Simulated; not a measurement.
## A computed series for Sn: response to strain

Take Sn in the diamond structure (space group Fd-3m, No. 227) as the base.

```yaml
crystal:
  lattice:
    - [0.00000, 3.28324, 3.28324]
    - [3.28324, 0.00000, 3.28324]
    - [3.28324, 3.28324, 0.00000]
  atoms:
    - { symbol: Sn, position: [0.00000, 0.00000, 0.00000] }
    - { symbol: Sn, position: [0.25000, 0.25000, 0.25000] }
```

Cartesian axes are those of the cell as printed.

Strains are applied to the cell and any free atomic positions relax.

The values are results of r2SCAN, PAW, 500 eV (no spin-orbit coupling), not measurements.

Candidates:
(a) tensor shear ε_xy = +1.14 %
(b) tensor shear ε_xy = +1.71 %
(c) tensor shear ε_xy = +1.43 %
(d) tensor shear ε_xy = +0.57 %
(e) tensor shear ε_xy = +2.00 %

Notes on the quantities. energy relative to the base: free energy F.

Order them by energy relative to the base, lowest first.

(d) tensor shear ε_xy = +0.57 % (+0.4 meV/atom), (a) tensor shear ε_xy = +1.14 % (+1.8 meV/atom), (c) tensor shear ε_xy = +1.43 % (+2.8 meV/atom), (b) tensor shear ε_xy = +1.71 % (+3.9 meV/atom), (e) tensor shear ε_xy = +2.00 % (+5.4 meV/atom)

No phonon test of stability was made.
